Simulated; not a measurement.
# Response to strain in Cs2AgBiBr6

The parent structure is Cs2AgBiBr6 (space group Fm-3m, No. 225; a = 11.479 Å). Axes: x, y, z lie along the cube axes.

Strains are applied to the cell and any free atomic positions relax; under biaxial strain the out-of-plane vector relaxes too.

Method: DFT with PBE, PAW potentials and a 420 eV plane-wave cutoff, without spin-orbit coupling.

```tsv
variant	ratio −ε⊥/ε∥	band gap	smallest direct gap	shortest interatomic distance
base	–	1.33 eV	2.30 eV	2.854 Å
biaxial strain +0.75 %, plane normal [001], relaxed out of plane	–	1.28 eV	2.32 eV	2.814 Å
biaxial strain +1.50 %, plane normal [001], relaxed out of plane	0.91	1.24 eV	2.33 eV	2.777 Å
biaxial strain +2.25 %, plane normal [001], relaxed out of plane	0.87	1.22 eV	2.32 eV	2.743 Å
biaxial strain +3.00 %, plane normal [001], relaxed out of plane	0.83	1.22 eV	2.31 eV	2.714 Å
```

Spin-orbit coupling, missing from the scalar runs, can matter with Bi. Whether these cells are dynamically stable was not tested.
